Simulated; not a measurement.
Start of a relaxation of rock-salt HfN (0 0 1) on rutile TiO2 (0 0 1) (film strained to the substrate, started from cuts of the bulks and a machine-learned relaxation; slabs Ti10O20 and Hf8N8, which can lie off the formulas), prepared with a machine-learned potential:

```yaml
crystal:
  lattice:
    - [4.64350, 0.00000, 0.01311]
    - [0.00000, 4.64350, -0.05074]
    - [0.45870, -0.66410, 25.23542]
  atoms:
    - { symbol: Ti, position: [0.00621, 0.03756, 0.10068] }
    - { symbol: Ti, position: [0.50861, 0.52900, 0.06763] }
    - { symbol: O, position: [0.29220, 0.74064, 0.11529] }
    - { symbol: O, position: [0.79238, 0.81238, 0.05266] }
    - { symbol: O, position: [0.22148, 0.24178, 0.05288] }
    - { symbol: O, position: [0.70419, 0.32820, 0.11541] }
    - { symbol: Ti, position: [0.98075, 0.04985, 0.22522] }
    - { symbol: Ti, position: [0.48799, 0.54297, 0.18006] }
    - { symbol: O, position: [0.28128, 0.75047, 0.23434] }
    - { symbol: O, position: [0.78622, 0.83953, 0.17336] }
    - { symbol: O, position: [0.18816, 0.24129, 0.17264] }
    - { symbol: O, position: [0.67753, 0.35430, 0.23447] }
    - { symbol: Ti, position: [0.96113, 0.07307, 0.34589] }
    - { symbol: Ti, position: [0.46800, 0.56002, 0.29506] }
    - { symbol: O, position: [0.27029, 0.77633, 0.35280] }
    - { symbol: O, position: [0.77412, 0.86654, 0.29260] }
    - { symbol: O, position: [0.17137, 0.26369, 0.29288] }
    - { symbol: O, position: [0.66281, 0.38336, 0.35305] }
    - { symbol: Ti, position: [0.95552, 0.10501, 0.46413] }
    - { symbol: Ti, position: [0.45751, 0.59318, 0.41131] }
    - { symbol: O, position: [0.25425, 0.80331, 0.47227] }
    - { symbol: O, position: [0.76283, 0.89483, 0.41137] }
    - { symbol: O, position: [0.15948, 0.29286, 0.41165] }
    - { symbol: O, position: [0.64763, 0.40747, 0.47254] }
    - { symbol: Ti, position: [0.91614, 0.11169, 0.57939] }
    - { symbol: Ti, position: [0.43742, 0.60812, 0.52919] }
    - { symbol: O, position: [0.24770, 0.87699, 0.59235] }
    - { symbol: O, position: [0.73954, 0.91350, 0.52746] }
    - { symbol: O, position: [0.14441, 0.32432, 0.53138] }
    - { symbol: O, position: [0.67199, 0.44819, 0.59226] }
    - { symbol: Hf, position: [0.77801, 0.05261, 0.75893] }
    - { symbol: Hf, position: [0.27464, 0.54974, 0.76094] }
    - { symbol: Hf, position: [0.30068, 0.02445, 0.66896] }
    - { symbol: Hf, position: [0.78605, 0.53847, 0.66890] }
    - { symbol: Hf, position: [0.75250, 0.08335, 0.93259] }
    - { symbol: Hf, position: [0.25055, 0.58462, 0.93292] }
    - { symbol: Hf, position: [0.26348, 0.06869, 0.84399] }
    - { symbol: Hf, position: [0.76313, 0.56890, 0.84396] }
    - { symbol: N, position: [0.27831, 0.04728, 0.75654] }
    - { symbol: N, position: [0.77368, 0.55257, 0.75647] }
    - { symbol: N, position: [0.80376, 0.03910, 0.66824] }
    - { symbol: N, position: [0.27651, 0.51909, 0.67797] }
    - { symbol: N, position: [0.25143, 0.08328, 0.93006] }
    - { symbol: N, position: [0.75285, 0.58415, 0.93034] }
    - { symbol: N, position: [0.76294, 0.06997, 0.84769] }
    - { symbol: N, position: [0.26234, 0.56993, 0.84918] }
```

Computed with PBE (plane waves to 420 eV, PAW). No spin–orbit coupling; the runs are not spin-polarised. Its k-point mesh 6×6×1, Fermi–Dirac width 0.05 eV.

Held fixed: cell quantities a, b, gamma; free forces relaxed under 0.04 eV/Å.

What does it relax into, and how much energy is released?

The energy falls by 3.158 eV, and the end has space group P1.

```yaml
crystal:
  lattice:
    - [4.64341, -0.00010, -0.03100]
    - [0.00015, 4.64368, 0.02911]
    - [0.21909, -0.23054, 25.20176]
  atoms:
    - { symbol: Ti, position: [0.98985, 0.15562, 0.10958] }
    - { symbol: Ti, position: [0.49022, 0.65464, 0.05794] }
    - { symbol: O, position: [0.28462, 0.86045, 0.10579] }
    - { symbol: O, position: [0.75866, 0.92640, 0.03393] }
    - { symbol: O, position: [0.21821, 0.38604, 0.03395] }
    - { symbol: O, position: [0.69482, 0.45022, 0.10575] }
    - { symbol: Ti, position: [0.98874, 0.15633, 0.22638] }
    - { symbol: Ti, position: [0.48937, 0.65612, 0.17216] }
    - { symbol: O, position: [0.29004, 0.85533, 0.22523] }
    - { symbol: O, position: [0.79129, 0.95794, 0.16249] }
    - { symbol: O, position: [0.18735, 0.35401, 0.16255] }
    - { symbol: O, position: [0.68782, 0.45758, 0.22513] }
    - { symbol: Ti, position: [0.98874, 0.15728, 0.34132] }
    - { symbol: Ti, position: [0.48867, 0.65694, 0.28707] }
    - { symbol: O, position: [0.29033, 0.85511, 0.34494] }
    - { symbol: O, position: [0.79093, 0.95927, 0.28400] }
    - { symbol: O, position: [0.18629, 0.35457, 0.28395] }
    - { symbol: O, position: [0.68601, 0.45950, 0.34484] }
    - { symbol: Ti, position: [0.98573, 0.15972, 0.45662] }
    - { symbol: Ti, position: [0.48808, 0.65761, 0.40188] }
    - { symbol: O, position: [0.28840, 0.85705, 0.46631] }
    - { symbol: O, position: [0.78854, 0.95927, 0.40380] }
    - { symbol: O, position: [0.18619, 0.35692, 0.40384] }
    - { symbol: O, position: [0.68508, 0.46042, 0.46645] }
    - { symbol: Ti, position: [0.98911, 0.15669, 0.57138] }
    - { symbol: Ti, position: [0.48464, 0.66091, 0.51869] }
    - { symbol: O, position: [0.25726, 0.88751, 0.59609] }
    - { symbol: O, position: [0.78211, 0.95291, 0.52351] }
    - { symbol: O, position: [0.19268, 0.36338, 0.52352] }
    - { symbol: O, position: [0.72228, 0.42247, 0.59690] }
    - { symbol: Hf, position: [0.74031, 0.90761, 0.77145] }
    - { symbol: Hf, position: [0.23638, 0.40379, 0.77145] }
    - { symbol: Hf, position: [0.24314, 0.90066, 0.67729] }
    - { symbol: Hf, position: [0.73529, 0.40850, 0.67773] }
    - { symbol: Hf, position: [0.74092, 0.91176, 0.95289] }
    - { symbol: Hf, position: [0.23270, 0.40362, 0.95290] }
    - { symbol: Hf, position: [0.23967, 0.90454, 0.85907] }
    - { symbol: Hf, position: [0.73557, 0.40874, 0.85909] }
    - { symbol: N, position: [0.23942, 0.90460, 0.76763] }
    - { symbol: N, position: [0.73734, 0.40671, 0.76784] }
    - { symbol: N, position: [0.74079, 0.90646, 0.68266] }
    - { symbol: N, position: [0.23740, 0.40299, 0.68262] }
    - { symbol: N, position: [0.23879, 0.90570, 0.94783] }
    - { symbol: N, position: [0.73505, 0.40944, 0.94801] }
    - { symbol: N, position: [0.73884, 0.90791, 0.86273] }
    - { symbol: N, position: [0.23634, 0.40544, 0.86273] }
```
